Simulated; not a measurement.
Quick settings and what they miss: Tc (P6_3/mmc, 4 atoms in the cell)

Self-consistent single point.

```
CELL_PARAMETERS angstrom
      2.68540     0.00000     0.00000
     -1.34270     2.32562     0.00000
      0.00000     0.00000     8.59692
ATOMIC_POSITIONS crystal
  Tc 0.00000 0.00000 0.00000
  Tc 0.00000 0.00000 0.50000
  Tc 0.33333 0.66667 0.25000
  Tc 0.66667 0.33333 0.75000
```

Method of the run: PBE, PAW files (plane waves).

Base settings: basis.ecutwfc = 36.7 Ry; kpoints.mp_grid.grid = 10 10 3; hamiltonian.xc = pbe; hamiltonian.pseudopotentials = {kind: paw} (the program's default PAW files); scf.occupations.method = cold; scf.occupations.width = 0.02 Ry.

Tight run (finer mesh or higher cutoff; not a proven limit): basis.ecutwfc: 36.7 Ry → 51.4 Ry; kpoints.mp_grid.grid: 10 10 3 → 14 14 5; scf.convergence.dr2_threshold: default (1e-07 eV) → 1e-09 eV. It gave Fermi level (on the code's own zero) 24.21 eV; pressure 25.94 GPa.

Quick runs, as changes from the base:
- A: the base itself
- B: basis.ecutwfc: 36.7 Ry → 22 Ry; kpoints.mp_grid.grid: 10 10 3 → 6 6 6; scf.occupations.method: cold → gaussian; scf.occupations.width: 0.02 Ry → 0.0147 Ry; scf.convergence.dr2_threshold: default (1e-07 eV) → 0.0001 eV
- C: basis.ecutwfc: 36.7 Ry → 18.4 Ry; kpoints.mp_grid.grid: 10 10 3 → 8 8 8; scf.occupations.method: cold → methfessel_paxton
- D: kpoints.mp_grid.grid: 10 10 3 → 4 4 4; hamiltonian.xc: pbe → lda; scf.occupations.method: cold → methfessel_paxton; scf.occupations.width: 0.02 Ry → 0.01 Ry [LDA (PW92)]
- E: basis.ecutwfc: 36.7 Ry → 22 Ry; kpoints.mp_grid.grid: 10 10 3 → 3 3 3; hamiltonian.xc: pbe → lda [LDA (PW92)]

Energies are extrapolated to zero smearing width, which holds to low order in the width alone.

Dashes: energy of D, E, another energy zero.

† marks runs with another functional, U, potentials or spin treatment: their distance from the tight run is not a convergence error alone.

The count of work is k-points × plane waves × bands × iterations; it is no time. 

Pressures in the table are the program's without its Pulay estimate, at a fixed set of plane waves; the tight run's value above holds the estimate.

The starting cell comes from a database of computed structures (which also holds hypothetical and non-ambient phases and stackings), without a prior relaxation at this level. Its lattice was rescaled by a random factor within 2.5 % of one. Spin polarisation is off. In the base run, with a pressure of about 26 GPa the cell is away from its equilibrium volume at this level. The cutoff lies below the one recommended for these files.

```csv
run,energy less tight (meV/atom),pressure less tight (GPa),count of work / tight
A,2.5,0.26,0.21
B,1386.4,-103.81,0.083
C,5898.7,-323.89,0.14
D†,–,-15.21,0.090
E†,–,-117.37,0.021
```

Among the runs at the tight run's level, the energy misses run from 2.5 to 5898.7 meV/atom.

Left out of this page: 1 run of the series unsound by tests on forces, stress, charge or solver warnings.

Keys are those of the program.
